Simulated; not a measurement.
The starting structures come from a database of crystals and need not be the phases stable at ambient conditions.

Data:

```
CELL_PARAMETERS angstrom
      5.26944     0.00000     0.00000
     -2.63472     4.56347     0.00000
      2.63472     1.52116     4.63437
ATOMIC_POSITIONS crystal
  Li 0.50000 0.75000 0.75000
  Li 0.50000 0.25000 0.25000
  Nb 0.00000 0.50000 0.50000
  Nb 0.00000 0.00000 0.00000
  O  0.50000 0.62963 0.25000
  O  0.50000 0.37037 0.75000
  O  0.12036 0.87037 0.25000
  O  0.87964 0.12964 0.75000
  O  0.87964 0.25000 0.25000
  O  0.12037 0.75000 0.75000
```

Space group of this cell: R-3c. The cell is taken as given; by r2SCAN its mean pressure is -9.4 GPa.

The current runs along the normal of the first two printed vectors, the (001) plane. All runs by the program, plane waves and PAW, without spin-orbit coupling; the base is r2SCAN.

| run | mean pressure (GPa) | gap (eV) | mid-gap κ (1/Å) |
|---|---|---|---|
| base | -9.4 | 2.80 | 0.296 |
| lda in place of r2scan | -14.8 | 2.37 | 0.264 |
| lengths across the current scaled by 0.98, ions clamped | -1.1 | … | … |
| lengths across the current scaled by 1.02, ions clamped | -16.1 | … | … |
| pbesol in place of r2scan | -10.2 | … | … |

Question: Some entries are withheld; supply them.

Answer: 
- lengths across the current scaled by 0.98, ions clamped, gap (eV): 2.94
- lengths across the current scaled by 0.98, ions clamped, mid-gap κ (1/Å): 0.300
- lengths across the current scaled by 1.02, ions clamped, gap (eV): 2.66
- lengths across the current scaled by 1.02, ions clamped, mid-gap κ (1/Å): 0.292
- pbesol in place of r2scan, gap (eV): 2.39
- pbesol in place of r2scan, mid-gap κ (1/Å): 0.266
